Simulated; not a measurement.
The starting structures come from a database of crystals and need not be the phases stable at ambient conditions.

Here is the system:

```
CELL_PARAMETERS angstrom
      4.00215     0.00000     0.00000
     -2.00108     3.46596     0.00000
      0.00000     0.00000     6.87855
ATOMIC_POSITIONS crystal
  Li 0.00000 0.00000 0.50000
  Ti 0.00000 0.00000 0.00000
  Te 0.33333 0.66667 0.23864
  Te 0.66667 0.33333 0.76136
```

The cell is taken as given; by PBEsol it stands under a pressure of -2.8 GPa.

Signs of the converged moments (0: under 0.4 μB), in the order of the atoms: 0 + 0 0.

The collinear ferromagnetic order is imposed and was not compared with others. The moments are laid along axes of the conventional cell, in Cartesian components: c = (0.00, 0.00, 1.00); a = (1.00, 0.00, 0.00); a+2b = (0.00, 1.00, 0.00). Mesh 18×18×8, Fermi-Dirac width 0.05 eV; energies are free energies at that width, and shape anisotropy is left out.

### Question
State the easy direction and the energies of the other directions according to the program with PBEsol with self-consistent spin-orbit coupling.

### Answer
Lowest: a and a+2b, which are equal to the digits shown, so the plane normal to c is easy. E(a) − E(c) = -0.42 meV a cell (-0.70 MJ/m³); E(a+2b) − E(c) = -0.42 meV a cell (-0.70 MJ/m³).
